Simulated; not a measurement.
Computed with PBE (plane waves to 420 eV, PAW).

Host crystal: monoclinic ZrO2, with a band gap (PBE, scalar-relativistic without spin-orbit coupling).

Plane-averaged electrostatic potential energy along the normal, in eV from the highest filled level, for Si on the 1x1 (100) surface of monoclinic ZrO2 (cut with top plane 2 O), one in a 1x1 cell, started at the site 'over Zr at depth 1.1 Å':

(z (Å), V (eV)): (5.51, 3.97); (5.80, 3.97); (6.09, 3.97); (6.38, 3.97); (6.67, 3.97); (6.96, 3.97); (7.25, 3.96); (7.54, 3.96); (7.83, 3.95); (8.12, 3.92); (8.41, 3.84); (8.70, 3.62); (8.99, 3.05); (9.28, 0.84); (9.57, -2.41); (9.86, -4.93); (10.15, -6.84); (10.44, -9.15); (10.73, -11.72); (11.02, -12.45); (11.31, -11.69); (11.60, -9.33); (11.89, -8.55); (12.18, -8.70); (12.47, -10.52); (12.76, -12.45); (13.05, -12.45); (13.34, -10.86); (13.63, -8.17); (13.92, -5.97); (14.21, -4.77); (14.50, -4.79); (14.79, -4.77); (15.08, -6.00); (15.37, -8.21); (15.66, -10.87); (15.95, -12.39); (16.24, -12.23); (16.53, -10.41); (16.82, -8.57); (17.11, -8.75); (17.40, -10.04); (17.69, -12.66); (17.98, -13.14); (18.27, -11.60); (18.56, -8.25); (18.85, -5.14); (19.14, -4.10); (19.43, -3.24); (19.72, -1.53); (20.01, -0.30); (20.30, -0.93); (20.59, -1.19); (20.88, -0.20); (21.17, 1.62); (21.46, 3.08); (21.75, 3.81); (22.04, 4.18); (22.33, 4.35); (22.62, 4.44); (22.91, 4.47); (23.20, 4.49); (23.49, 4.50); (23.78, 4.50); (24.07, 4.51); (24.36, 4.51); (24.65, 4.51); (24.94, 4.51)

Set-up: 25 atoms, 9.4 Å thick at the start under the adsorbate (thin: gaps and levels are the slab's own); mesh 4x4x1; 0.01 eV smearing; dipole correction on; 12 atoms held, the rest relaxed; no symmetry held; spin-polarised, no spin-orbit, no U, no dispersion correction. The starting moment vanished. At the end it is bonded to 2 O + Zr. In PBE it is, or lies within 0.03 eV of, the lowest of the starts that converged.

### Question
The surface cell has an area of 28.19 Å². What dipole along the normal does the step between the two vacuum levels imply?

### Answer
the top vacuum level lies 0.54 eV above the bottom one; p = −ε₀ A ΔV (ε₀ = 0.005526 e/(V·Å)) gives -0.08 e·Å a cell.
